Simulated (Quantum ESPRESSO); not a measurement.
# Quantum ESPRESSO run on La₂SiO₅ (P2_1/c, 32 atoms in the cell): self-consistent single point

Computed with LDA (PZ), GBRV 1.5 ultrasoft (LDA) pseudopotentials (plane waves; Quantum ESPRESSO 7.5).

This input was run:

```fortran
&CONTROL
    calculation = 'scf'
    prefix = 'la2sio5'
    outdir = './work'
    pseudo_dir = './'
    tprnfor = .true.
    tstress = .true.
/
&SYSTEM
    ibrav = 0
    nat = 32
    ntyp = 3
    ecutwfc = 40
    ecutrho = 200
    occupations = 'fixed'
    nbnd = 120
/
&ELECTRONS
    conv_thr = 1.0d-10
    mixing_beta = 0.4
/
ATOMIC_SPECIES
La   138.9055  la_lda_v1.uspp.F.UPF
Si    28.0850  si_lda_v1.uspp.F.UPF
O     15.9990  o_lda_v1.2.uspp.F.UPF
ATOMIC_POSITIONS {crystal}
La    0.48903000    0.87500000    0.26680000
La    0.51097000    0.12500000    0.73320000
La    0.51097000    0.37500000    0.23320000
La    0.48903000    0.62500000    0.76680000
La    0.88934000    0.34417000    0.09378000
La    0.11066000    0.65583000    0.90622000
La    0.11066000    0.84417000    0.40622000
La    0.88934000    0.15583000    0.59378000
Si    0.79905000    0.92393000    0.04181000
Si    0.20095000    0.07607000    0.95819000
Si    0.20095000    0.42393000    0.45819000
Si    0.79905000    0.57607000    0.54181000
O     0.61226000    0.12656000    0.45268000
O     0.38774000    0.87344000    0.54732000
O     0.38774000    0.62656000    0.04732000
O     0.61226000    0.37344000    0.95268000
O     0.90850000    0.75724000    0.05265000
O     0.09150000    0.24276000    0.94735000
O     0.09150000    0.25724000    0.44735000
O     0.90850000    0.74276000    0.55265000
O     0.62043000    0.86837000    0.99437000
O     0.37957000    0.13163000    0.00563000
O     0.37957000    0.36837000    0.50563000
O     0.62043000    0.63163000    0.49437000
O     0.79182000    0.42776000    0.36670000
O     0.20818000    0.57224000    0.63330000
O     0.20818000    0.92776000    0.13330000
O     0.79182000    0.07224000    0.86670000
O     0.86578000    0.46273000    0.75111000
O     0.13422000    0.53727000    0.24889000
O     0.13422000    0.96273000    0.74889000
O     0.86578000    0.03727000    0.25111000
K_POINTS {automatic}
2 2 2  0 0 0
CELL_PARAMETERS {angstrom}
   9.29981000     0.00000000     0.00000000
   0.00000000     7.57011000     0.00000000
  -2.25461300     0.00000000     6.63997100
```

Log, with long lists cut:

```
     Message from routine setup:
     using ibrav=0 with symmetry is DISCOURAGED, use correct ibrav instead
     G-vector sticks info
     --------------------
     sticks:   dense  smooth     PW     G-vecs:    dense   smooth      PW
     Sum        3995    3203    915               150603   107891   16339

     bravais-lattice index     =            0
     lattice parameter (alat)  =      17.5741  a.u.
     unit-cell volume          =    3154.5619 (a.u.)^3
     number of atoms/cell      =           32
     number of atomic types    =            3
     number of electrons       =       224.00
     number of Kohn-Sham states=          120
     kinetic-energy cutoff     =      40.0000  Ry
     charge density cutoff     =     200.0000  Ry
     scf convergence threshold =      1.0E-10
     mixing beta               =       0.4000
     number of iterations used =            8  plain     mixing
     Exchange-correlation= SLA  PZ   NOGX NOGC
                           (   1   1   0   0   0   0   0)

     crystal axes: (cart. coord. in units of alat)
               a(1) = (   1.000000   0.000000   0.000000 )
               a(2) = (   0.000000   0.814007   0.000000 )
               a(3) = (  -0.242436   0.000000   0.713990 )

     reciprocal axes: (cart. coord. in units 2 pi/alat)
               b(1) = (  1.000000 -0.000000  0.339552 )
               b(2) = (  0.000000  1.228491 -0.000000 )
               b(3) = (  0.000000  0.000000  1.400580 )

     ./la_lda_v1.uspp.F.UPF
     Pseudo is Ultrasoft + core correction, Zval = 11.0
     Using radial grid of  995 points,  8 beta functions with:
     Q(r) pseudized with  8 coefficients,  rinner =    1.700   1.700   1.700
                                                       1.700   1.700   1.700
                                                       1.700

     ./si_lda_v1.uspp.F.UPF
     Pseudo is Ultrasoft + core correction, Zval =  4.0
   [... lines left out ...]
        30        O      tau(  30) = (   0.0738800   0.4373415   0.1777050  )
        31        O      tau(  31) = (  -0.0473382   0.7836689   0.5346999  )
        32        O      tau(  32) = (   0.8049018   0.0303380   0.1792900  )

     number of k points=     8
                       cart. coord. in units 2pi/alat
        k(    1) = (   0.0000000   0.0000000   0.0000000), wk =   0.2500000
        k(    2) = (   0.0000000   0.0000000  -0.7002900), wk =   0.2500000
        k(    3) = (   0.0000000  -0.6142454   0.0000000), wk =   0.2500000
        k(    4) = (   0.0000000  -0.6142454  -0.7002900), wk =   0.2500000
        k(    5) = (  -0.5000000   0.0000000  -0.1697758), wk =   0.2500000
        k(    6) = (  -0.5000000   0.0000000  -0.8700658), wk =   0.2500000
        k(    7) = (  -0.5000000  -0.6142454  -0.1697758), wk =   0.2500000
        k(    8) = (  -0.5000000  -0.6142454  -0.8700658), wk =   0.2500000

     Dense  grid:   150603 G-vectors     FFT dimensions: (  80,  72,  60)

     Smooth grid:   107891 G-vectors     FFT dimensions: (  72,  60,  54)

     Initial potential from superposition of free atoms

     starting charge     223.7683, renormalised to     224.0000

     negative rho (up, down):  6.693E-01 0.000E+00
     Self-consistent Calculation

     iteration #  1     ecut=    40.00 Ry     beta= 0.40
     Davidson diagonalization with overlap
     ethr =  1.00E-02,  avg # of iterations =  2.0

     negative rho (up, down):  6.607E-01 0.000E+00

     total energy              =   -1504.39072978 Ry
     estimated scf accuracy    <       9.66806316 Ry

     iteration #  2     ecut=    40.00 Ry     beta= 0.40
     Davidson diagonalization with overlap
     ethr =  4.32E-03,  avg # of iterations =  3.1

     negative rho (up, down):  6.134E-01 0.000E+00

     total energy              =   -1506.98315745 Ry
     estimated scf accuracy    <       0.77544531 Ry

     iteration #  3     ecut=    40.00 Ry     beta= 0.40
     Davidson diagonalization with overlap
     ethr =  3.46E-04,  avg # of iterations =  5.4

     negative rho (up, down):  5.746E-01 0.000E+00

     total energy              =   -1507.04184304 Ry
     estimated scf accuracy    <       0.18299883 Ry

   [... 14 blocks of this kind left out ...]

     iteration # 18     ecut=    40.00 Ry     beta= 0.40
     Davidson diagonalization with overlap
     ethr =  3.27E-13,  avg # of iterations =  5.5

     negative rho (up, down):  5.282E-01 0.000E+00

     total energy              =   -1507.06366831 Ry
     estimated scf accuracy    <          2.4E-10 Ry

     iteration # 19     ecut=    40.00 Ry     beta= 0.40
     Davidson diagonalization with overlap
     ethr =  1.06E-13,  avg # of iterations =  4.0

     negative rho (up, down):  5.282E-01 0.000E+00
     End of self-consistent calculation

          k = 0.0000 0.0000 0.0000 ( 13531 PWs)   bands (ev):

   -22.1482 -22.0737 -22.0418 -21.9982 -21.9422 -21.8229 -21.8040 -21.7924
   -10.5153 -10.4527 -10.2369 -10.1983  -9.5144  -9.4027  -9.3790  -9.2605
    -9.2006  -9.0355  -8.9628  -8.9604  -8.8798  -8.7142  -8.5526  -8.4053
    -8.3386  -8.3197  -8.0025  -7.7619  -5.9511  -5.8004  -5.7233  -5.7034
    -5.6843  -5.6054  -5.6031  -5.5165  -5.4182  -5.3737  -5.3680  -5.3644
    -5.3308  -5.3052  -5.2652  -5.2625  -5.2025  -5.0821  -5.0278  -4.9497
    -4.7568  -4.7067  -3.8098  -3.4010   1.6859   2.0167   2.2591   2.4480
     3.5778   3.5796   3.5961   3.8574   3.9802   3.9812   4.0230   4.0850
     4.1948   4.2006   4.3052   4.6515   4.9635   5.0304   5.1351   5.1407
     5.2997   5.3379   5.4085   5.5589   5.6134   5.6152   5.7397   5.7595
     5.7890   5.8253   5.8529   5.9798   5.9818   5.9981   6.1757   6.2552
     6.3045   6.4696   6.5052   6.5224   6.5434   6.6096   6.6839   6.8111
     6.8335   6.8640   6.8956   6.9794   7.0122   7.0557   7.1835   7.1995
     7.2209   7.3274   7.3302   7.3588   7.4483   7.4806   7.4976   7.6818
    12.2678  12.3986  12.5729  12.6182  12.6386  12.6756  12.7173  12.7248

          k = 0.0000 0.0000-0.7003 ( 13492 PWs)   bands (ev):

   -22.0956 -22.0956 -22.0362 -22.0362 -21.8873 -21.8873 -21.7938 -21.7938
   -10.4929 -10.4929 -10.3461 -10.3461  -9.3562  -9.3562  -9.1748  -9.1748
    -9.1578  -9.1578  -8.9093  -8.9093  -8.7495  -8.7495  -8.5657  -8.5657
    -8.3430  -8.3430  -7.8246  -7.8246  -5.7923  -5.7923  -5.6715  -5.6715
    -5.6563  -5.6563  -5.6070  -5.6070  -5.5741  -5.5741  -5.4230  -5.4230
    -5.3914  -5.3914  -5.2925  -5.2925  -5.1843  -5.1843  -5.0450  -5.0450
    -4.6345  -4.6345  -3.5672  -3.5672   2.3651   2.3651   2.4055   2.4055
     3.4048   3.4048   3.5766   3.5766   3.7177   3.7177   4.1123   4.1123
     4.2232   4.2232   4.4321   4.4321   5.0470   5.0470   5.2845   5.2845
     5.3294   5.3294   5.3799   5.3799   5.6367   5.6367   5.7203   5.7203
     5.8252   5.8252   5.9732   5.9732   6.1435   6.1435   6.2020   6.2020
   [... lines left out ...]
     highest occupied, lowest unoccupied level (ev):     7.7688   12.2678
!    total energy              =   -1507.06366831 Ry
   [... lines left out ...]

     negative rho (up, down):  5.282E-01 0.000E+00

     Forces acting on atoms (cartesian axes, Ry/au):

     atom    1 type  1   force =    -0.00595601   -0.00001348   -0.00138009
     atom    2 type  1   force =     0.00595601    0.00001348    0.00138009
     atom    3 type  1   force =     0.00595601   -0.00001348    0.00138009
     atom    4 type  1   force =    -0.00595601    0.00001348   -0.00138009
     atom    5 type  1   force =    -0.00021171   -0.00499967   -0.00009536
     atom    6 type  1   force =     0.00021171    0.00499967    0.00009536
   [... 21 lines left out ...]
     atom   28 type  3   force =    -0.00192730    0.00782405   -0.00306050
     atom   29 type  3   force =     0.00447326   -0.00447807    0.00572145
     atom   30 type  3   force =    -0.00447326    0.00447807   -0.00572145
     atom   31 type  3   force =    -0.00447326   -0.00447807   -0.00572145
     atom   32 type  3   force =     0.00447326    0.00447807    0.00572145

     Total force =     0.037535     Total SCF correction =     0.000005

     negative rho (up, down):  5.282E-01 0.000E+00
          total   stress  (Ry/bohr**3)                   (kbar)     P=      -49.95
  -0.00033283   0.00000000   0.00000118          -48.96        0.00        0.17
   0.00000000  -0.00032034   0.00000000            0.00      -47.12        0.00
   0.00000118   0.00000000  -0.00036542            0.17        0.00      -53.76

   JOB DONE.
```

The run converged in 19 iterations.

The starting cell comes from a database of computed structures (which also holds hypothetical and non-ambient phases and stackings), without a prior relaxation at this level. With a pressure of about -5 GPa the cell is away from its equilibrium volume at this level.

Cost on one core of a shared machine: roughly 20 min.
